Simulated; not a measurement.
Step 7 of a relaxation of a melt-quenched model of amorphous Ti20O41Ag2. It is a model cell: composition and starting density were chosen by hand, and all elements were melted together.

```
Ag2Ti20O41
1.0
    9.45631     0.01511     0.08795
    0.01511     9.27684    -0.11940
    0.08795    -0.11940     9.06823
Ti O Ag
20 41 2
Cartesian
  7.05626   7.61266   6.16277
  9.18299   4.12798   1.03220
  2.73396   4.83604   3.44116
  2.30577   2.19551   1.45188
  6.20750   4.08028   3.63088
  4.21179   4.11503   6.54610
  9.39262   3.22739   4.37842
  7.78485   6.20126   8.86472
  5.71896   1.47935   5.53496
  7.67041   3.73034   7.03743
  5.54984   6.83564   2.72637
  3.98873   7.35433   5.47295
  2.93459   0.13243   7.50345
  7.51448   0.55802   8.41454
  4.53700   6.77245   8.79035
  1.10416   2.49372   7.39673
  3.44947   8.69635   1.96755
  5.93875   1.18086   1.86328
  9.01558   6.47864   3.49305
  9.28749   0.60383   2.51738
  6.97718   0.25686   6.46173
  3.98708   1.35192   2.03925
  3.50250   8.05880   3.83175
  3.53860   8.47627   9.01205
  4.93707   3.23458   4.82545
  2.44553   1.58446   8.77193
  5.30350   7.36343   7.11267
  3.98463   5.19587   8.10153
  8.97441   8.11449   2.72856
  6.38996   2.98785   2.25737
  1.84181   3.35285   4.12844
  2.74984   3.91931   1.79208
  7.76410   4.17983   9.07622
  7.09669   5.87488   3.03989
  5.45982   8.61621   2.08008
  0.36966   2.37685   1.62046
  1.44395   6.08570   3.45896
  0.14166   3.59538   6.16354
  5.89593   1.00536   9.03398
  5.83404   7.34026   4.70842
  7.47157   5.61425   7.07358
  2.61964   7.68855   6.74400
  4.21909   0.48314   6.15705
  9.06661   1.45034   4.13237
  3.58195   5.51958   5.36619
  7.82447   0.68959   1.30422
  6.14229   1.02537   3.94607
  2.82454   3.10709   6.69434
  7.94524   7.95753   8.07048
  9.04114   4.45631   2.99538
  7.50596   3.66121   5.01574
  5.95119   3.08266   7.04458
  8.50960   7.00734   5.15094
  3.75577   6.85646   1.56509
  1.07117   3.86917   8.71232
  9.23640   6.11730   0.80575
  4.70076   5.20311   3.15759
  1.38567   0.78817   6.70321
  6.08673   6.53873   0.64156
  8.55959   2.01943   7.89816
  1.74194   9.63925   2.04205
  1.57668   6.13982   8.18981
  2.60933   1.18103   4.51108
```

Level of theory: PBE, scalar-relativistic without spin-orbit coupling (plane waves to 420 eV, PAW). Sampling: the zone centre alone; Fermi-Dirac width 0.02 eV; no spin polarisation.

Problem. Give the forces on the atoms.

Solution. 
```json
[
 {"atom": "Ti1", "Fx": "0.05", "Fy": "-0.03", "Fz": "0.06"},
 {"atom": "Ti2", "Fx": "-0.07", "Fy": "-0.08", "Fz": "0.13"},
 {"atom": "Ti3", "Fx": "-0.03", "Fy": "-0.11", "Fz": "-0.18"},
 {"atom": "Ti4", "Fx": "0.27", "Fy": "0.40", "Fz": "-0.35"},
 {"atom": "Ti5", "Fx": "-0.01", "Fy": "-0.03", "Fz": "0.04"},
 {"atom": "Ti6", "Fx": "-0.08", "Fy": "0.02", "Fz": "-0.05"},
 {"atom": "Ti7", "Fx": "0.08", "Fy": "-0.04", "Fz": "0.08"},
 {"atom": "Ti8", "Fx": "0.12", "Fy": "-0.04", "Fz": "0.01"},
 {"atom": "Ti9", "Fx": "0.06", "Fy": "0.07", "Fz": "-0.05"},
 {"atom": "Ti10", "Fx": "0.10", "Fy": "0.06", "Fz": "0.11"},
 {"atom": "Ti11", "Fx": "0.02", "Fy": "-0.15", "Fz": "0.13"},
 {"atom": "Ti12", "Fx": "0.09", "Fy": "-0.08", "Fz": "0.06"},
 {"atom": "Ti13", "Fx": "0.10", "Fy": "0.10", "Fz": "-0.09"},
 {"atom": "Ti14", "Fx": "0.00", "Fy": "0.03", "Fz": "-0.09"},
 {"atom": "Ti15", "Fx": "-0.04", "Fy": "-0.02", "Fz": "-0.04"},
 {"atom": "Ti16", "Fx": "0.06", "Fy": "0.03", "Fz": "-0.05"},
 {"atom": "Ti17", "Fx": "0.10", "Fy": "-0.17", "Fz": "0.10"},
 {"atom": "Ti18", "Fx": "-0.06", "Fy": "0.20", "Fz": "0.09"},
 {"atom": "Ti19", "Fx": "-0.02", "Fy": "0.09", "Fz": "-0.01"},
 {"atom": "Ti20", "Fx": "-0.13", "Fy": "0.00", "Fz": "-0.01"},
 {"atom": "O21", "Fx": "0.06", "Fy": "-0.06", "Fz": "0.03"},
 {"atom": "O22", "Fx": "-0.06", "Fy": "0.05", "Fz": "-0.11"},
 {"atom": "O23", "Fx": "-0.12", "Fy": "0.10", "Fz": "-0.09"},
 {"atom": "O24", "Fx": "-0.05", "Fy": "0.00", "Fz": "0.02"},
 {"atom": "O25", "Fx": "-0.02", "Fy": "0.04", "Fz": "-0.04"},
 {"atom": "O26", "Fx": "-0.01", "Fy": "0.01", "Fz": "0.02"},
 {"atom": "O27", "Fx": "-0.08", "Fy": "-0.03", "Fz": "0.01"},
 {"atom": "O28", "Fx": "0.03", "Fy": "0.04", "Fz": "-0.04"},
 {"atom": "O29", "Fx": "0.15", "Fy": "0.00", "Fz": "-0.01"},
 {"atom": "O30", "Fx": "-0.01", "Fy": "-0.05", "Fz": "-0.01"},
 {"atom": "O31", "Fx": "-0.14", "Fy": "0.04", "Fz": "0.01"},
 {"atom": "O32", "Fx": "-0.05", "Fy": "0.22", "Fz": "0.25"},
 {"atom": "O33", "Fx": "0.03", "Fy": "0.05", "Fz": "-0.04"},
 {"atom": "O34", "Fx": "-0.04", "Fy": "0.00", "Fz": "0.01"},
 {"atom": "O35", "Fx": "-0.02", "Fy": "0.01", "Fz": "-0.03"},
 {"atom": "O36", "Fx": "0.08", "Fy": "-0.05", "Fz": "-0.08"},
 {"atom": "O37", "Fx": "-0.01", "Fy": "-0.01", "Fz": "0.04"},
 {"atom": "O38", "Fx": "-0.12", "Fy": "-0.05", "Fz": "-0.08"},
 {"atom": "O39", "Fx": "0.03", "Fy": "-0.03", "Fz": "-0.01"},
 {"atom": "O40", "Fx": "-0.01", "Fy": "0.01", "Fz": "-0.04"},
 {"atom": "O41", "Fx": "-0.05", "Fy": "-0.03", "Fz": "-0.06"},
 {"atom": "O42", "Fx": "-0.06", "Fy": "-0.10", "Fz": "0.00"},
 {"atom": "O43", "Fx": "-0.04", "Fy": "-0.05", "Fz": "0.17"},
 {"atom": "O44", "Fx": "0.10", "Fy": "0.01", "Fz": "-0.15"},
 {"atom": "O45", "Fx": "0.04", "Fy": "-0.01", "Fz": "0.08"},
 {"atom": "O46", "Fx": "0.04", "Fy": "-0.01", "Fz": "0.09"},
 {"atom": "O47", "Fx": "-0.05", "Fy": "-0.03", "Fz": "0.01"},
 {"atom": "O48", "Fx": "0.02", "Fy": "-0.02", "Fz": "0.00"},
 {"atom": "O49", "Fx": "-0.02", "Fy": "-0.03", "Fz": "-0.02"},
 {"atom": "O50", "Fx": "0.05", "Fy": "-0.10", "Fz": "-0.10"},
 {"atom": "O51", "Fx": "-0.06", "Fy": "0.01", "Fz": "-0.03"},
 {"atom": "O52", "Fx": "0.02", "Fy": "-0.04", "Fz": "-0.04"},
 {"atom": "O53", "Fx": "-0.02", "Fy": "0.05", "Fz": "-0.06"},
 {"atom": "O54", "Fx": "0.01", "Fy": "0.00", "Fz": "-0.01"},
 {"atom": "O55", "Fx": "0.04", "Fy": "-0.03", "Fz": "-0.01"},
 {"atom": "O56", "Fx": "-0.22", "Fy": "-0.05", "Fz": "0.14"},
 {"atom": "O57", "Fx": "0.10", "Fy": "0.08", "Fz": "-0.03"},
 {"atom": "O58", "Fx": "-0.06", "Fy": "-0.03", "Fz": "0.04"},
 {"atom": "O59", "Fx": "-0.02", "Fy": "0.02", "Fz": "0.09"},
 {"atom": "O60", "Fx": "-0.02", "Fy": "0.00", "Fz": "0.04"},
 {"atom": "O61", "Fx": "-0.21", "Fy": "-0.41", "Fz": "0.30"},
 {"atom": "Ag62", "Fx": "0.21", "Fy": "0.19", "Fz": "-0.19"},
 {"atom": "Ag63", "Fx": "-0.06", "Fy": "0.05", "Fz": "0.03"}
]
```
(forces in eV/Å)
